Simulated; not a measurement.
Pd: response to strain

Base system: Pd in the fcc (Cu type) structure (space group Fm-3m, No. 225; a = 3.945 Å; relaxed with 0.1 eV smearing). Axes: x, y, z lie along the cube axes.

Strains are applied to the cell and any free atomic positions relax; under biaxial strain the out-of-plane vector relaxes too.

Computed with PBE, PAW, 420 eV (scalar-relativistic without spin-orbit coupling).

Candidates:
(a) biaxial strain +2.50 %, plane normal [001], relaxed out of plane
(b) biaxial strain +3.00 %, plane normal [001], relaxed out of plane
(c) biaxial strain −3.00 %, plane normal [001], relaxed out of plane
(d) biaxial strain +0.50 %, plane normal [001], relaxed out of plane

Notes on the quantities. energy relative to the base: free energy F.

Task: Order them by energy relative to the base, lowest first.

Result: (d) biaxial strain +0.50 %, plane normal [001], relaxed out of plane (+0.3 meV/atom), (a) biaxial strain +2.50 %, plane normal [001], relaxed out of plane (+6.6 meV/atom), (b) biaxial strain +3.00 %, plane normal [001], relaxed out of plane (+9.2 meV/atom), (c) biaxial strain −3.00 %, plane normal [001], relaxed out of plane (+14 meV/atom)

Stability against distortions was not tested. The final runs are not spin-polarised.
